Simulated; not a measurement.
Here is the system:

```
InSb
1.0
    0.17827     3.43490     3.04764
    3.43490     0.17827     3.04764
    3.61317     3.61317     0.00000
In Sb
1 1
Direct
  0.00964   0.00964   0.99036
  0.24036   0.24036   0.25964
```

Computed with r2SCAN with spin-orbit coupling, rigid bands (plane waves, PAW). Condition of this run: uniaxial stress along [110] of -4.55 GPa (compression positive) (the target of the relaxation). Cell: cell and atoms relaxed with PBEsol, then loaded as said.

Problem. Is this a good metal at this level?

Solution. No. No gap is resolved, and few carriers conduct, as in a semimetal or a zero-gap semiconductor. N(E_F) = 0.074 states/eV a cell at 300 K (12×12×12 k-mesh, so rough for such small pockets) and the Drude plasma energy along the Cartesian x and y axes is 0.75 eV, several times under that of a simple or noble metal.
